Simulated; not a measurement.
# TiN: response to strain

Take TiN in the rock salt structure (space group Fm-3m, No. 225; relaxed with 0.1 eV smearing) as the base.

```
TiN
1.0
    0.00000     2.11696     2.11696
    2.11696     0.00000     2.11696
    2.11696     2.11696     0.00000
N Ti
1 1
Direct
  0.00000   0.00000   0.00000
  0.50000   0.50000   0.50000
```

Cartesian axes are those of the cell as printed.

Strains are applied to the cell and any free atomic positions relax; under biaxial strain the out-of-plane vector relaxes too; under stress the whole cell relaxes.

Level of theory: r2SCAN, PAW, cutoff 500 eV, no spin-orbit coupling, earlier PAW set.

Notes on the quantities. energy relative to the base: free energy F; pressure: mean of the normal stresses, compression positive.

```csv
case,space group,energy relative to the base,volume per atom,pressure
base,Fm-3m (No. 225),0 meV/atom,9.49 Å³,0.0 GPa
"biaxial strain −4.88 %, plane normal [001], relaxed out of plane",I4/mmm (No. 139),+118 meV/atom,8.78 Å³,30.9 GPa
"biaxial strain −2.49 %, plane normal [001], relaxed out of plane",I4/mmm (No. 139),+28 meV/atom,9.12 Å³,13.5 GPa
"biaxial strain +2.30 %, plane normal [001], relaxed out of plane",I4/mmm (No. 139),+20 meV/atom,9.83 Å³,-9.1 GPa
"biaxial strain +2.38 %, plane normal [001], relaxed out of plane",I4/mmm (No. 139),+21 meV/atom,9.84 Å³,-9.4 GPa
"biaxial strain +0.93 %, plane normal [110], relaxed out of plane",Immm (No. 71),[?],[?],[?]
isotropic strain +1.27 %,Fm-3m (No. 225),+12 meV/atom,9.85 Å³,-10.3 GPa
"uniaxial stress, 3 GPa tension along z",I4/mmm (No. 139),+0.5 meV/atom,9.52 Å³,–
"uniaxial stress, 8 GPa compression along x",I4/mmm (No. 139),+3.0 meV/atom,9.41 Å³,–
tensor shear ε_xy = −1.83 %,Immm (No. 71),+7.1 meV/atom,9.48 Å³,0.1 GPa
```

Q: Complete the table.

A: 
- biaxial strain +0.93 %, plane normal [110], relaxed out of plane, energy relative to the base: +3.1 meV/atom
- biaxial strain +0.93 %, plane normal [110], relaxed out of plane, volume per atom: 9.61 Å³
- biaxial strain +0.93 %, plane normal [110], relaxed out of plane, pressure: -3.7 GPa

A biaxial case was relaxed in a doubled cell and then solved in the primitive one. Stability under load was not tested beyond the relaxation. All final runs are without spin polarisation. An odd electron count without spin: TiN.
